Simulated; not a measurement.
System: Sr vacancy in SrMoO4 (C2/c) (charge state -2). All values below come from PBE, PAW (plane waves to 420 eV).

96-site cell at the relaxed PBE lattice, the Γ point alone, smearing 0.01 eV, spin-restricted, no finite-size correction. Static, classical nuclei. The charge state is imposed; whether it is stable for some Fermi level was not computed. Forms of the defect that were not tried may lie lower.

Barriers: single points on a 2×2×2 k-point mesh shifted by half a step at the bands' geometries.

The step: one Sr atom jumps into the vacancy from a nearby Sr site. Atoms about the jump, Cartesian Å from the middle of the jump, before and after:

```json
[
 {"atom": "Sr1", "x0": "0.90", "y0": "1.44", "z0": "-0.91", "x1": "-0.90", "y1": "-1.44", "z1": "0.91"},
 {"atom": "O2", "x0": "-0.62", "y0": "-0.42", "z0": "-1.62", "x1": "-0.67", "y1": "-0.64", "z1": "-1.52"},
 {"atom": "O3", "x0": "0.67", "y0": "0.64", "z0": "1.52", "x1": "0.62", "y1": "0.42", "z1": "1.62"},
 {"atom": "O4", "x0": "2.48", "y0": "-0.56", "z0": "-0.51", "x1": "2.59", "y1": "-0.64", "z1": "-0.43"},
 {"atom": "O5", "x0": "-2.59", "y0": "0.64", "z0": "0.43", "x1": "-2.48", "y1": "0.56", "z1": "0.51"},
 {"atom": "O6", "x0": "1.63", "y0": "-2.64", "z0": "1.31", "x1": "1.46", "y1": "-2.55", "z1": "1.37"},
 {"atom": "O7", "x0": "-1.46", "y0": "2.55", "z0": "-1.37", "x1": "-1.63", "y1": "2.64", "z1": "-1.32"},
 {"atom": "Mo8", "x0": "2.93", "y0": "-1.54", "z0": "0.93", "x1": "2.93", "y1": "-1.59", "z1": "1.00"},
 {"atom": "Mo9", "x0": "-2.93", "y0": "1.59", "z0": "-1.00", "x1": "-2.93", "y1": "1.54", "z1": "-0.93"}
]
```

Q: Give the saddle-point geometry and the barrier.

A: 
```tsv
atom	x	y	z
Sr1	0.01	-0.01	-0.03
O2	-0.90	-0.59	-2.02
O3	0.85	0.58	1.99
O4	2.43	-0.57	-0.41
O5	-2.42	0.56	0.39
O6	1.54	-2.54	1.34
O7	-1.55	2.53	-1.37
Mo8	2.97	-1.57	0.99
Mo9	-2.97	1.56	-1.00
```
It lies 1.67 eV above the start and 1.67 eV above the end. The check of the saddle point's order was inconclusive, and it lies on a symmetry element of the cell, where a band can be held.
